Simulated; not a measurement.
The parent structure is BP in the zinc blende structure (space group F-43m, No. 216; a = 4.548 Å). Axes: x, y, z lie along the cube axes.

Level of theory: PBE, without spin-orbit coupling, earlier PAW set.

A first run, uniaxial strain ε_zz = −1.63 %, gives secant values C11 ≈ 350 GPa and C12 ≈ 80 GPa from its stress. A second run applies biaxial strain +1.79 %, plane normal [001], relaxed out of plane.

Q: What does linear elasticity predict for −ε⊥/ε∥ in the second run, and what does the run give?

A: Linear elasticity: 2 C12/C11 = 0.46. The run gives 0.43; any difference comes from nonlinear terms at these strains and numerical noise.

Stability against distortions was not tested.
